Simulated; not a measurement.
Start of a relaxation of (Hf,Zr)O2 alloy cell Hf5Zr3O16 (polar orthorhombic (Pca2_1) start), prepared with a machine-learned potential:

```
CELL_PARAMETERS angstrom
      5.29779     0.00000     0.00140
      0.00000    10.15112     0.00000
      0.00269     0.00000    10.21385
ATOMIC_POSITIONS crystal
  Zr 0.52989 0.36652 0.12964
  Zr 0.52996 0.36718 0.62965
  Zr 0.52944 0.86854 0.13010
  Hf 0.53075 0.86650 0.63061
  Hf 0.96710 0.36548 0.37929
  Hf 0.96725 0.36621 0.87986
  Hf 0.96724 0.86647 0.38044
  Hf 0.96619 0.86744 0.88005
  Hf 0.46619 0.13256 0.38005
  Hf 0.46724 0.13353 0.88044
  Hf 0.46725 0.63379 0.37986
  Hf 0.46710 0.63452 0.87929
  Hf 0.03075 0.13350 0.13061
  Zr 0.02944 0.13146 0.63010
  Zr 0.02996 0.63282 0.12965
  Zr 0.02989 0.63348 0.62964
  O  0.86918 0.46403 0.05678
  O  0.86974 0.46395 0.55642
  O  0.86802 0.96736 0.05635
  O  0.86557 0.96324 0.55773
  O  0.63746 0.46758 0.30868
  O  0.63850 0.46926 0.80860
  O  0.63715 0.96804 0.30910
  O  0.63599 0.96877 0.80631
  O  0.13599 0.03123 0.30631
  O  0.13715 0.03196 0.80910
  O  0.13850 0.53074 0.30860
  O  0.13746 0.53242 0.80868
  O  0.36557 0.03676 0.05773
  O  0.36802 0.03264 0.55635
  O  0.36974 0.53605 0.05642
  O  0.36918 0.53597 0.55678
  O  0.26731 0.26574 0.25507
  O  0.26919 0.26755 0.75655
  O  0.26872 0.76711 0.25597
  O  0.27042 0.76906 0.75469
  O  0.22672 0.26732 0.00432
  O  0.22879 0.26713 0.50325
  O  0.22834 0.76892 0.00285
  O  0.23108 0.76913 0.50369
  O  0.73108 0.23087 0.00369
  O  0.72834 0.23108 0.50285
  O  0.72879 0.73287 0.00325
  O  0.72672 0.73268 0.50432
  O  0.77042 0.23094 0.25469
  O  0.76872 0.23289 0.75597
  O  0.76919 0.73244 0.25655
  O  0.76731 0.73426 0.75507
```

These are PBE (plane waves to 420 eV, PAW) values and carry that method's errors. No spin–orbit coupling. Its k-point mesh 4×2×2, Fermi–Dirac width 0.01 eV.

Held fixed: nothing of the cell; free forces relaxed under 0.03 eV/Å.

**Question.** What does it relax into, and how much energy is released?

**Answer.** The energy falls by 0.065 eV, and the end has space group Pc, which the start had and the run cannot lower.

```
CELL_PARAMETERS angstrom
      5.30481     0.00000     0.00488
      0.00000    10.15907     0.00000
      0.00940     0.00000    10.22228
ATOMIC_POSITIONS crystal
  Zr 0.53054 0.36706 0.12949
  Zr 0.53039 0.36724 0.62953
  Zr 0.53025 0.86783 0.12971
  Hf 0.53149 0.86668 0.62985
  Hf 0.96691 0.36625 0.37937
  Hf 0.96732 0.36675 0.87924
  Hf 0.96719 0.86649 0.37950
  Hf 0.96656 0.86734 0.87983
  Hf 0.46656 0.13266 0.37983
  Hf 0.46719 0.13351 0.87950
  Hf 0.46732 0.63325 0.37924
  Hf 0.46691 0.63375 0.87937
  Hf 0.03149 0.13332 0.12985
  Zr 0.03025 0.13217 0.62971
  Zr 0.03039 0.63276 0.12953
  Zr 0.03054 0.63294 0.62949
  O  0.86803 0.46595 0.05712
  O  0.86834 0.46586 0.55710
  O  0.86636 0.96711 0.05716
  O  0.86594 0.96551 0.55752
  O  0.63761 0.46689 0.30802
  O  0.63794 0.46785 0.80801
  O  0.63671 0.96682 0.30853
  O  0.63622 0.96769 0.80685
  O  0.13622 0.03231 0.30685
  O  0.13671 0.03318 0.80853
  O  0.13794 0.53215 0.30801
  O  0.13761 0.53311 0.80802
  O  0.36594 0.03449 0.05752
  O  0.36636 0.03289 0.55716
  O  0.36834 0.53414 0.05710
  O  0.36803 0.53405 0.55712
  O  0.27053 0.26741 0.25513
  O  0.27119 0.26847 0.75559
  O  0.27099 0.76796 0.25548
  O  0.27154 0.76913 0.75508
  O  0.22657 0.26792 0.00458
  O  0.22671 0.26740 0.50435
  O  0.22648 0.76813 0.00427
  O  0.22820 0.76839 0.50469
  O  0.72820 0.23161 0.00469
  O  0.72648 0.23187 0.50427
  O  0.72671 0.73260 0.00435
  O  0.72657 0.73208 0.50458
  O  0.77154 0.23087 0.25508
  O  0.77099 0.23204 0.75548
  O  0.77119 0.73153 0.25559
  O  0.77053 0.73259 0.75513
```
